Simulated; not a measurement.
Worked example: self-consistent single point of SnP3 (R-3m, 8 atoms in the cell) in the unnamed code

Level of theory: PBEsol, PAW files made with PBE (plane waves; the unnamed code).

Input:

Unnamed-code input:
```yaml
crystal:
  lattice:
    - [3.779642, 2.182177, 3.699636]
    - [-3.779642, 2.182177, 3.699636]
    - [0.000000, -4.364355, 3.699636]
  atoms:
    - { symbol: Sn, position: [0.745950, 0.745950, 0.745950] }
    - { symbol: Sn, position: [0.254050, 0.254050, 0.254050] }
    - { symbol: P, position: [0.200895, 0.200895, 0.740820] }
    - { symbol: P, position: [0.799105, 0.799105, 0.259180] }
    - { symbol: P, position: [0.740820, 0.200895, 0.200895] }
    - { symbol: P, position: [0.259180, 0.799105, 0.799105] }
    - { symbol: P, position: [0.200895, 0.740820, 0.200895] }
    - { symbol: P, position: [0.799105, 0.259180, 0.799105] }
kpoints:
  mp_grid:
    grid: [4, 4, 4]
hamiltonian:
  xc: pbesol
  pseudopotentials:
    paw: { folder: ./paw }
    kind: paw
scf:
  occupations:
    method: gaussian
    width: 0.1
output:
  forces: true
  eigenvalues: true
  stress: true
```

Output (repeated stretches shortened):

```
WARN basis.ecutwfc = 420 eV, the default
Pseudopotentials: kind: paw
Pseudopotential: Sn, paw, valence charge 14
Pseudopotential: P, paw, valence charge 5
Crystal: 8 atoms, lattice volume = 183.084 Å³
Basis set: ecut = 420 eV, 3571 PW (Γ), exchange–correlation on 80×80×80 points (8 copies of the dense FFT grid, shifted against one another)
Bands: 37, of which v1, the nominal top of the filled ones, is band 29 counted from 1 (28 counted from 0)
Symmetry: 12 space group operations
Space group: R-3m (ITA 166), of the structure as read, at distance tolerance 5.7e-5 Å
k-points: 13 of 64
PAW frozen core: Sn, regenerated for the run's functional, and the local potential with it
PAW frozen core: P, regenerated for the run's functional, and the local potential with it
Initial density: superposition of atomic densities (chi_scale 0.1, normalization cell, long waves kept (reshape's long-wave potential 0.01 eV rms))
Initial wavefunctions: pseudopotential atomic-orbital guess
Eigensolver: davidson
Functional: x = pbesol(κ = 0.804, μ = 0.12345679012345678), c = pbesol(β = 0.046)
SCF iter   1: F=—  HF=-16340.227914 eV  |F-HF|=—  |Δ(HF+E_count)|=         —  Δρ=2.76e-2  dr2=1.06e0  ethr=3.10e-3  ⟨swp⟩=9.1  Hψ=2595  notcnv=0  defer=1
all-band conjugate gradients solve this SCF's bands
preconditioner: auto → Kerker (q_TF=auto, 2.253 Å⁻¹)
SCF iter   2: F=—  HF=-16340.069310 eV  |F-HF|=—  |Δ(HF+E_count)|=   1.59e-1  Δρ=1.67e-2  dr2=4.20e-1  ethr=1.82e-3  ⟨swp⟩=1.2  Hψ=589  notcnv=0  defer=2
SCF iter   3: F=—  HF=-16339.980311 eV  |F-HF|=—  |Δ(HF+E_count)|=   8.90e-2  Δρ=1.78e-3  dr2=7.63e-3  ethr=7.25e-4  ⟨swp⟩=2.1  Hψ=663  notcnv=0  defer=7
SCF iter   4: F=—  HF=-16339.982883 eV  |F-HF|=—  |Δ(HF+E_count)|=   2.57e-3  Δρ=5.96e-4  dr2=1.48e-3  ethr=1.32e-5  ⟨swp⟩=2.9  Hψ=931  notcnv=0  defer=7
SCF iter   5: F=—  HF=-16339.983179 eV  |F-HF|=—  |Δ(HF+E_count)|=   2.96e-4  Δρ=1.99e-4  dr2=2.16e-4  ethr=2.55e-6  ⟨swp⟩=3.0  Hψ=868  notcnv=0  defer=7
SCF iter   6: F=—  HF=-16339.983186 eV  |F-HF|=—  |Δ(HF+E_count)|=   7.26e-6  Δρ=9.60e-5  dr2=4.67e-5  ethr=3.72e-7  ⟨swp⟩=2.0  Hψ=826  notcnv=0  defer=7
SCF iter   7: F=—  HF=-16339.983187 eV  |F-HF|=—  |Δ(HF+E_count)|=   1.21e-6  Δρ=3.17e-5  dr2=5.99e-6  ethr=8.05e-8  ⟨swp⟩=2.4  Hψ=852  notcnv=0  defer=26
SCF iter   8: F=—  HF=-16339.983188 eV  |F-HF|=—  |Δ(HF+E_count)|=   9.73e-7  Δρ=9.46e-6  dr2=3.45e-7  ethr=1.03e-8  ⟨swp⟩=2.0  Hψ=620  notcnv=0  defer=26
SCF iter   9: F=-16339.983188 eV  HF=-16339.983188 eV  |F-HF|=1.48e-9  |Δ(HF+E_count)|=   1.01e-7  Δρ=2.52e-6  dr2=2.49e-8  ethr=1.72e-10  ⟨swp⟩=13.9  Hψ=2639  notcnv=0
SCF 1 converged in 9 iterations: F = -16339.983188 eV  dr2 = 2.49e-8
SCF converged after 9 iterations
Free energy (F): -16339.983188 eV
Harris-Foulkes:  -16339.983188 eV  (|F-HF|=1.48e-9)
Internal energy: -16339.971149 eV  (E = F + TS)
E sigma→0 (E₀):  -16339.977169 eV
Entropy (-TS):   -0.012040 eV (-1.505 meV/atom)
Fermi energy:    7.420180 eV
--- Per-component energies (eV) ---
  E_band       = -222.382956
  E_kinetic    = 733.319573
  E_local      = -3004.026716  (includes V_loc(G=0)·N_el)
  E_nonlocal   = 488.629569
  E_hartree    = 1385.398583
  E_xc         = -676.117998
  E_vxc        = -519.053665  (∫ρ·V_xc dr)
  E_paw        = -11850.091257  (= ΣΔE_a)
  E_vpaw       = -692.047893  (= ΣTr[D̂ρ^β])
  E_aug_tail   = 0.000586  (compensation charges beyond the density's cutoff)
  E_ewald      = -3417.929744
  E_core_change = 0.846256  (= ΣΔE_core)
  E_smearing   = -0.012040  (= −TS)
  E_closure    = 0.000000  (closes the sum)
  Σ components = -16339.983188   (vs F -16339.983188, Δ=0.00e0)
--- Forces (eV/Å), atoms counted from 1 ---
  atom   1  Sn     0.00000000     0.00000000    -0.01395186
  atom   2  Sn     0.00000000    -0.00000000     0.01395186
  atom   3  P     -0.00000000    -0.20369529    -0.20478432
  atom   4  P     -0.00000000     0.20369529     0.20478432
  atom   5  P      0.17640531     0.10184766    -0.20478431
  atom   6  P     -0.17640531    -0.10184766     0.20478431
  atom   7  P     -0.17640531     0.10184766    -0.20478431
  atom   8  P      0.17640531    -0.10184766     0.20478431
  max |Σ_I F_I| component: 8.33e-17 eV/Å
--- Stress (GPa, compression-positive) ---
       -5.957228       0.000000       0.000000
        0.000000      -5.957228      -0.000000
        0.000000      -0.000000      -5.094198
  P = ⅓ Tr σ = -5.6696 GPa (-56.696 kbar)
  The stress holds the Pulay correction. Without it, at fixed plane waves, as pw.x and ABINIT print it: P = -5.6774 GPa
--- Band table (eV; the first three rows and the last of 13) ---
  k-point 0: bands = ["-14.1137", "-14.1137", "-14.1079", "-14.1079", "-14.0902", "-14.0902", "-14.0899", "-14.0897", "-14.0846", "-14.0846", "-6.6444", "-4.4385", "-4.4385", "-1.5474", "-1.5474", "-1.4748", "0.1884", "2.2974", "2.2974", "2.8983", [...]
  k-point 1: bands = ["-14.1129", "-14.1117", "-14.1086", "-14.1073", "-14.0900", "-14.0900", "-14.0895", "-14.0894", "-14.0856", "-14.0855", "-6.4878", "-4.7403", "-4.3978", "-2.0752", "-1.6247", "-0.8865", "0.5447", "2.0784", "2.2253", "2.5786", [...]
  k-point 2: bands = ["-14.1116", "-14.1098", "-14.1092", "-14.1073", "-14.0901", "-14.0901", "-14.0879", "-14.0876", "-14.0874", "-14.0873", "-6.2629", "-5.1125", "-4.3547", "-2.1669", "-1.7096", "-0.8533", "1.2988", "1.8692", "2.2285", "2.2551", [...]
  k-point 12: bands = ["-14.1072", "-14.1072", "-14.1065", "-14.1065", "-14.0918", "-14.0896", "-14.0880", "-14.0880", "-14.0878", "-14.0878", "-5.9838", "-4.6172", "-4.6172", "-2.2564", "-2.2564", "-1.0118", "-0.9996", "-0.9534", "3.3936", [...]
```

The run converged in 9 iterations.

The starting cell comes from a database of computed structures (which also holds hypothetical and non-ambient phases and stackings), without a prior relaxation at this level. Its lattice was rescaled by a random factor within 2.5 % of one. With a pressure of about -6 GPa the cell is away from its equilibrium volume at this level. The unnamed code's pressure includes its estimate of the finite-basis (Pulay) stress. The run gives no clean gap (levels at the Fermi energy touch, overlap or are partly filled at this smearing), which alone does not show that the compound is a metal.
